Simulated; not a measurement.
**Response to strain in HgS**

The reference is HgS in the zinc blende structure (space group F-43m, No. 216; a = 5.992 Å). Axes: x, y, z lie along the cube axes.

Strains are applied to the cell and any free atomic positions relax; under biaxial strain the out-of-plane vector relaxes too.

Level of theory: PBE, PAW, cutoff 420 eV, scalar-relativistic without spin-orbit coupling.

Notes on the quantities. energy relative to the base: free energy F; pressure: mean of the normal stresses, compression positive.

| variant | energy relative to the base | shortest interatomic distance | pressure |
|---|---|---|---|
| base | 0 meV/atom | 2.594 Å | 0.0 GPa |
| biaxial strain −3.00 %, plane normal [001], relaxed out of plane | +6.4 meV/atom | 2.581 Å | 0.9 GPa |
| biaxial strain −2.50 %, plane normal [001], relaxed out of plane | +4.4 meV/atom | 2.583 Å | 0.7 GPa |
| biaxial strain −2.00 %, plane normal [001], relaxed out of plane | +2.8 meV/atom | 2.585 Å | 0.6 GPa |
| biaxial strain −1.50 %, plane normal [001], relaxed out of plane | +1.6 meV/atom | 2.588 Å | 0.4 GPa |
| biaxial strain −1.00 %, plane normal [001], relaxed out of plane | +0.7 meV/atom | 2.590 Å | 0.3 GPa |
| biaxial strain −0.50 %, plane normal [001], relaxed out of plane | +0.2 meV/atom | 2.592 Å | 0.1 GPa |
| biaxial strain +0.50 %, plane normal [001], relaxed out of plane | +0.2 meV/atom | 2.597 Å | -0.1 GPa |
| biaxial strain +1.50 %, plane normal [001], relaxed out of plane | +1.5 meV/atom | 2.602 Å | -0.4 GPa |
| biaxial strain +2.50 %, plane normal [001], relaxed out of plane | +4.1 meV/atom | 2.607 Å | -0.6 GPa |

A case with no gap was solved on a k-mesh chosen for an insulator, which is coarse for it. Stability against distortions was not tested. The final runs are not spin-polarised.
